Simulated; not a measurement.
Starting geometry of a relaxation of a model of amorphous hafnia (Hf18O35), as a machine-learned potential (CHGNet) left it. It is a model cell: composition and starting density were chosen by hand, and all elements were melted together. Formal charges leave 2 electrons over.

```
Hf18O35
1.0
    8.81895     0.00000     0.00000
    0.00000     8.81895     0.00000
    0.00000     0.00000     8.81895
Hf O
18 35
Direct
  0.44409   0.23564   0.71717
  0.13106   0.32562   0.38827
  0.84793   0.19377   0.62038
  0.91166   0.91935   0.87491
  0.48720   0.24244   0.31459
  0.64571   0.59904   0.79405
  0.78010   0.26091   0.99231
  0.99878   0.55980   0.08431
  0.43046   0.57109   0.45703
  0.29572   0.89789   0.21621
  0.37013   0.53806   0.03740
  0.78677   0.61104   0.42153
  0.94945   0.97088   0.24693
  0.06884   0.55941   0.70544
  0.63763   0.82026   0.10123
  0.61889   0.94252   0.51057
  0.17201   0.21491   0.99260
  0.31828   0.88067   0.82050
  0.64416   0.18013   0.49663
  0.02042   0.35133   0.59631
  0.59667   0.71408   0.55816
  0.13655   0.46856   0.90662
  0.26223   0.16513   0.21205
  0.70260   0.81403   0.86712
  0.62624   0.46610   0.37492
  0.32740   0.26484   0.50738
  0.11688   0.87026   0.34857
  0.85181   0.60664   0.63783
  0.96586   0.15402   0.39126
  0.37950   0.32950   0.93319
  0.98645   0.31026   0.10801
  0.43483   0.91765   0.01938
  0.48316   0.00455   0.32664
  0.40264   0.66748   0.83602
  0.46735   0.98348   0.67486
  0.20021   0.68204   0.10048
  0.75976   0.83345   0.32936
  0.09566   0.98879   0.05544
  0.95026   0.15104   0.84328
  0.61267   0.26964   0.13560
  0.09375   0.79236   0.78853
  0.51341   0.45461   0.66166
  0.82585   0.96935   0.63598
  0.67106   0.22453   0.78952
  0.45126   0.72664   0.26956
  0.89105   0.76199   0.08118
  0.33366   0.43821   0.27026
  0.82960   0.48349   0.91264
  0.97569   0.51874   0.31856
  0.78493   0.02141   0.06655
  0.25271   0.10848   0.80647
  0.59082   0.60174   0.03643
  0.21946   0.57028   0.54231
```

Calculation: PBE, scalar-relativistic without spin-orbit coupling (plane waves to 420 eV, PAW). Sampling: the zone centre alone; Fermi-Dirac width 0.02 eV; no spin polarisation. The cell is held.

Bonds are counted up to Hf-Hf 3.34 Å, Hf-O 2.68 Å, O-O 1.58 Å. Two cations that share two anions don't count as bonded, nor two that share one unless they lie closer than Hf-Hf 3.25 Å.

Q: What does the relaxation do?

A: The energy falls by 20 meV/atom in 30 steps, and the largest force component goes from 0.99 to 0.018 eV/Å. The run converged. Stress components of up to 3.7 GPa stay. Mean coordination at one set of cut-offs (metal atoms count anions alone where O, N, F or Cl are present): Hf 6.28 to 6.33, O 3.23 to 3.26. A later run seeded with moments lost them.

Q: Which 12 atoms move most, and how (Å, apart from the cell's own change and a common shift)?

A: 
```
atom     dx     dy     dz
----  -----  -----  -----
O45   -0.26   0.35   0.89
O33    0.27   0.02  -0.45
O47    0.33   0.12   0.06
Hf16  -0.23  -0.18  -0.20
O52   -0.14   0.20   0.17
O35   -0.18  -0.09  -0.17
Hf9    0.07  -0.12   0.22
Hf2    0.12   0.16  -0.14
O53   -0.07  -0.16  -0.16
O19    0.00  -0.19  -0.12
Hf3    0.00  -0.16  -0.15
O25    0.14  -0.04   0.16
```
